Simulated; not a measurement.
Consider LaWN3 (space group R3c, No. 161; a = 5.648 Å, c = 13.729 Å (hexagonal axes); a cell from a computed database, its experimental status unchecked).

Calculations: PBEsol (plane waves to 420 eV, PAW, scalar-relativistic without spin-orbit coupling).

One change was made to it. Results:

```csv
quantity,base,after
band gap,0.99 eV,zero
volume per atom,12.64 Å³,13.95 Å³
```

Problem. Name the change that was made.
A. W → Mo
B. W → Ge
C. W → Hf

Solution. C, W → Hf. For comparison, the volume per atom in the other runs: W → Mo gives 12.70 Å³; W → Ge gives 11.72 Å³.

With W present, leaving out spin-orbit coupling can change the band edges. Whether these cells are dynamically stable was not tested. As relaxed here, LaHfN3 and LaGeN3 are hypothetical phases, not in the database extracts checked. For LaMoN3 in this form, whether it has been made was not checked. The final runs are not spin-polarised. LaHfN3 (to R-3c) and LaGeN3 (to Pm-3m) changed shape or symmetry markedly on relaxing and may have left the parent's structure type.

The program is a first-principles code.
